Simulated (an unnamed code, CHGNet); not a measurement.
For ZnCl2 (I-42d, No. 122), the machine-learned potential CHGNet 0.3.0 (trained on PBE and PBE+U data) gives:

- lattice parameter a = 5.810 Å
- lattice parameter c = 10.462 Å

### Question
What does PBE-D4 (PAW; the unnamed code) give for the same quantities?

### Answer

- lattice constant a: 5.356 Å (falls by 7.8 %)
- lattice parameter c: 10.333 Å (decreases by 1.2 %)

Changes are worked out from the printed values.

Unless a cell is named, each level is at its own relaxed cell (CHGNet 0.3.0 29.43, PBE-D4 24.70 Å³/atom).

The unnamed code's density-functional and Hartree–Fock values are scalar-relativistic unless marked +SOC, with PAW data made under PBE.
